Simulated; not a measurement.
# Amorphous Hf20O40

It comes from a melt-quench run on a machine-learned potential (CHGNet), relaxed afterwards by DFT. O atoms were pushed apart under 1.9 Å during the dynamics, to hinder bonds among them. The hot cell started wider than the set density and was brought back towards it in steps. It is the lowest in DFT energy of 4 quenches. It is a model cell: composition and starting density were chosen by hand, and all elements were melted together. No dispersion term was used.

Methods: PBE, scalar-relativistic without spin-orbit coupling; r2SCAN, scalar-relativistic without spin-orbit coupling. Geometry, pressure, stress and energy are those of the PBE run. Its sampling: a 2×2×2 Γ-centred mesh; Fermi-Dirac width 0.02 eV; no spin polarisation. Other functionals are single points at the zone centre (r2SCAN at 500 eV), free to take moments where seeds were set. At PBE the levels at the filled edge of the gap are localised (band-tail or defect states), and the nearest spread-out levels lie 4.2 eV apart at the zone centre.

| Quantity | Value |
|---|---|
| Number of atoms in the cell | 60 |
| Density (held, not predicted) | 8.26 g/cm^3 |
| Volume per atom | 14.11 Å^3 |
| Pressure on a 2×2×2 Γ-centred mesh | -3.03 GPa |
| Largest force and stress component on that mesh (the relaxation ran on the zone centre alone) | 0.08 eV/Å and 5.8 GPa |
| Energy relative to HfO2 (P2_1/c) (lowest mix at this level among the phases computed, not always the ambient ones) | 0.186 eV/atom |
| Level gap on a 2×2×2 Γ-centred mesh (PBE) | 3.90 eV |
| Level gap at the zone centre (PBE) | 3.90 eV |
| Level gap at the zone centre (r2SCAN) | 4.36 eV |

Bonds are counted up to Hf-Hf 3.34 Å, Hf-O 2.70 Å, O-O 1.58 Å. Two cations that share two anions don't count as bonded, nor two that share one unless they lie closer than Hf-Hf 3.25 Å.

| Item | Result |
|---|---|
| Mean coordination of Hf by anions | 6.05 (3 with 5, 13 with 6, 4 with 7) |
| Mean coordination of O | 3.02 (5 with 2, 29 with 3, 6 with 4) |
| Mean Hf-O bond | 2.142 Å (spread 0.127 Å, 121 counted) |
| Bond angle at Hf | mean 103.2°, spread 29.0° |

Its density started from a set value of 8.26 g/cm³. The simulated quench (nominally 240 K/ps over its main leg) is rapid and tends to freeze in more defects than a deposited or slowly cooled glass has. A cell of this size samples the disorder only roughly. The volume was held where the preparation left it, at a PBE pressure of -3.0 GPa (tension). Stress components on the final sampling reach 5.8 GPa.
